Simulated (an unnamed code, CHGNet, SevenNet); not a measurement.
**GeS2 (I-42d, No. 122, 6 atoms in the cell; start COD 1528803): lattice parameter c by level of theory**

No measured value is used here.

```tsv
level (code)	value (Å)
CHGNet 0.3.0	9.450
CHGNet-r²SCAN	9.351
SevenNet-l3i5	9.172
LDA (unnamed code)	___
PBE (unnamed code)	9.094
PBEsol (unnamed code)	9.003
PBE-D3(BJ) (unnamed code)	___
r²SCAN (unnamed code)	___
r²SCAN+rVV10 (unnamed code)	9.093
```

Question: Complete the blanks.

Answer: 
- LDA (unnamed code), value (Å): 9.162
- PBE-D3(BJ) (unnamed code), value (Å): 9.287
- r²SCAN (unnamed code), value (Å): 9.018

At every level the relaxation could not lower the start's symmetry, so the cell can be a saddle point above a distorted one. Cutoffs differ between the levels. The unnamed code's density-functional and Hartree–Fock values are scalar-relativistic unless marked +SOC, with PAW data made under PBE.

Machine-learned potentials (CHGNet 0.3.0, CHGNet-r²SCAN, SevenNet-l3i5) are trained on DFT data: a solid inside that data is no test of them.
